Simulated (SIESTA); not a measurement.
Worked example: self-consistent single point of InHO2 (Pmn2_1, 8 atoms in the cell) in SIESTA.

Computed with GGA PBEsol, numerical atomic orbitals DZP, PseudoDojo PBEsol standard norm-conserving potentials (rewritten from UPF to PSML) in SIESTA.

```
CELL_PARAMETERS angstrom
      3.29850     0.00000     0.00000
      0.00000     4.59052     0.00000
      0.00000     0.00000     5.30213
ATOMIC_POSITIONS crystal
  In 0.00000 0.72794 0.00035
  In 0.50000 0.27206 0.50035
  H  0.00000 0.80110 0.47911
  H  0.50000 0.19890 0.97911
  O  0.00000 0.52282 0.63851
  O  0.50000 0.47718 0.13851
  O  0.00000 0.98158 0.36403
  O  0.50000 0.01842 0.86403
```

Reference input (self-consistent single point, DFT, LDA PW92, numerical atomic orbitals DZP, PseudoDojo LDA standard norm-conserving potentials (rewritten from UPF to PSML)): XC.functional = LDA; XC.authors = PW92; potentials = PseudoDojo LDA standard; PAO.BasisSize = DZP; PAO.EnergyShift = 0.01 Ry; MeshCutoff = 300 Ry; kgrid.MonkhorstPack = 7 5 4; OccupationFunction = FD; ElectronicTemperature = 116.05 K; MaxSCFIterations = 150; SCF.Mixer.Method = Broyden; SCF.Mixer.Weight = 0.1. This run's input differs from it in these lines:

```diff
@@ -1,2 +1,2 @@
-# files in the folder: In.psml H.psml O.psml (PseudoDojo LDA standard)
+# files in the folder: In.psml H.psml O.psml (PseudoDojo PBEsol standard)
 SystemName  InHO2
@@ -29,4 +29,4 @@
 
-XC.functional                LDA
-XC.authors                   PW92
+XC.functional                GGA
+XC.authors                   PBEsol
 PAO.BasisSize                DZP
```

Log, with long lists cut:

```
        iscf     Eharris(eV)        E_KS(eV)     FreeEng(eV)     dDmax    Ef(eV) dHmax(eV)
   scf:    1    -5419.838688    -5428.589731    -5428.589731  1.672938 -6.165246  7.168656
   scf:    2    -5433.085034    -5430.958686    -5430.958686  0.040333 -5.887529  4.977567
   scf:    3    -5434.512617    -5433.626623    -5433.626623  0.111329 -5.180507  1.285168
   scf:    4    -5433.660107    -5433.675826    -5433.675826  0.031809 -5.254757  0.694612
   scf:    5    -5433.672981    -5433.674586    -5433.674586  0.004390 -5.258846  0.763557
   [... 5 lines left out ...]
   scf:   11    -5433.714106    -5433.714104    -5433.714104  0.000331 -5.255235  0.001026
   scf:   12    -5433.714104    -5433.714104    -5433.714104  0.000120 -5.254627  0.000381
   scf:   13    -5433.714104    -5433.714104    -5433.714104  0.000014 -5.254554  0.000324
   scf:   14    -5433.714104    -5433.714104    -5433.714104  0.000004 -5.254543  0.000276
SCF Convergence by DM+H criterion
max |DM_out - DM_in|         :     0.0000035850
max |H_out - H_in|      (eV) :     0.0002764905
SCF cycle converged after 14 iterations

Using DM_out to compute the final energy and forces

siesta: E_KS(eV) =            -5433.7141

siesta: E_KS - E_eggbox =     -5433.7141

siesta: Atomic forces (eV/Ang):
     1   -0.000000    0.089028    0.061380
     2    0.000000   -0.089028    0.061380
     3    0.000000   -0.640267    0.507344
     4    0.000000    0.640267    0.507344
     5   -0.000000    0.146134   -0.153873
     6   -0.000000   -0.146134   -0.153872
     7   -0.000000    0.639130   -0.414339
     8   -0.000000   -0.639131   -0.414339
   Tot   -0.000000    0.000000    0.001027
   Max    0.640267
   Res    0.329675    sqrt( Sum f_i^2 / 3N )
   Max    0.640267    constrained

   [... lines left out ...]
siesta: FreeEng =     -5433.714104
siesta: Cell volume =         80.283952 Ang**3
siesta:          16.86968525          3.40669342  kBar
   [... lines left out ...]

mulliken: Qtot =       52.000

Mulliken Atomic Populations:
Atom #   charge [q] valence [e]  Species
     1     0.877582   12.122418  In
     2     0.877582   12.122418  In
     3    -0.119758    1.119758  H
     4    -0.119758    1.119758  H
     5    -0.509722    6.509722  O
     6    -0.509722    6.509722  O
     7    -0.248102    6.248102  O
     8    -0.248102    6.248102  O
 Total     0.000000
```

The run converged in 14 iterations. Against the reference run the pressure goes from -3.43 to 1.69 GPa, the largest force goes from 0.924 to 0.817 eV/Å and the gap on the mesh hardly changes (1.861 to 1.864 eV).

The starting cell comes from a database of computed structures (which also holds hypothetical and non-ambient phases and stackings), without a prior relaxation at this level. Values carry the incompleteness of an atom-centred basis.

Cost on one core of a shared machine: roughly 30 s.
